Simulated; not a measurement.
# A computed series for BN: element substitutions

Consider BN (space group Fmm2, No. 42; a = 2.501 Å, b = 6.586 Å, c = 4.325 Å; a cell from a computed database, its experimental status unchecked; layered, stacked along the Cartesian y axis).

Each row replaces one element on all its sites; cell and atoms are relaxed.

Level of theory: r2SCAN+rVV10, no spin-orbit coupling, earlier PAW set.

```json
[
 {"case": "base", "shortest interatomic distance": "1.443 Å", "band gap": "3.89 eV", "electron mass": "2.2 mₑ along a, 0.71 mₑ along b, 0.21 mₑ along c (at T)", "density": "2.31 g/cm³"},
 {"case": "B → Be", "shortest interatomic distance": "1.678 Å", "band gap": "zero", "electron mass": "–", "density": "2.68 g/cm³"},
 {"case": "N → P", "shortest interatomic distance": "1.848 Å", "band gap": "0.32 eV", "electron mass": "2.5 mₑ along a, 0.76 mₑ along b, 0.14 mₑ along c (at T)", "density": "2.07 g/cm³"},
 {"case": "B → Al", "shortest interatomic distance": "2.016 Å", "band gap": "5.54 eV", "electron mass": "0.57 mₑ along k, 0.34 mₑ across (at X)", "density": "4.15 g/cm³"},
 {"case": "N → Cl", "shortest interatomic distance": "…", "band gap": "…", "electron mass": "…", "density": "…"}
]
```

### Question
Some entries are withheld; estimate them.

### Answer

- N → Cl, shortest interatomic distance: 1.696 Å
- N → Cl, band gap: 0.87 eV
- N → Cl, electron mass: 1.4 mₑ along a, 0.23 mₑ along b, 0.81 mₑ along c (at T)
- N → Cl, density: 1.45 g/cm³

Masses are band curvatures over ±0.01 Å⁻¹ around the edge. Along k means along the line from Γ to the band edge. Stability against distortions was not tested. As relaxed here, BeN, BP and BCl are hypothetical phases, not in the database extracts checked. For AlN in this form, whether it has been made was not checked. All final runs are without spin polarisation. An odd electron count without spin: BeN. BCl kept its space group but came apart on relaxing into separate B–Cl pairs, so its values are not those of a layered sheet. BeN and AlN (to Fm-3m) also changed shape or symmetry markedly and may have left the parent's structure type. This is not the structure that AlN has at room temperature and ambient pressure.
